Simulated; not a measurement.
Start from Cs$_{2}$AgBiBr$_{6}$ (space group Fm-3m, No. 225; a = 11.4769 Å).

(Cell as relaxed with PBE.)

Levels (PAW, earlier PAW set): PBE (420 eV, scalar-relativistic without spin-orbit coupling); r2SCAN (500 eV, scalar-relativistic without spin-orbit coupling).

Each level relaxes its own structure.

```
base                      PBE    r2SCAN
-------------------  --------  --------
volume per atom      37.79 Å³  36.49 Å³
lattice parameter a  11.477 Å  11.344 Å
band gap              1.33 eV   1.67 eV
```

Now apply this change: cell and atoms relaxed at a pressure of 1.8 GPa.

```csv
quantity,PBE,r2SCAN
smallest direct gap,2.31 eV,___
shortest interatomic distance,2.764 Å,___
electron mass,"0.36 mₑ along k, 0.25 mₑ across (at L)",___
band gap,1.21 eV,___
```

Task: What does r2SCAN give?

Result: 
- smallest direct gap, r2SCAN: 2.70 eV
- shortest interatomic distance, r2SCAN: 2.741 Å
- electron mass, r2SCAN: 0.37 mₑ along k, 0.26 mₑ across (at L)
- band gap, r2SCAN: 1.56 eV

PBE's smallest direct gap lies 0.39 eV below r2SCAN's; PBE's shortest interatomic distance lies 0.023 Å above r2SCAN's (0.8 %); PBE's band gap lies 0.35 eV below r2SCAN's. Neither level is exact; r2SCAN is the comparison here, not a measurement.

Spin-orbit coupling, missing from the scalar runs, can matter with Bi. Load acts through the strain it causes; cell and atoms are relaxed under it. Masses are band curvatures over ±0.01 Å⁻¹ around the edge. Along k means along the line from Γ to the band edge. Stability against distortions was not tested.
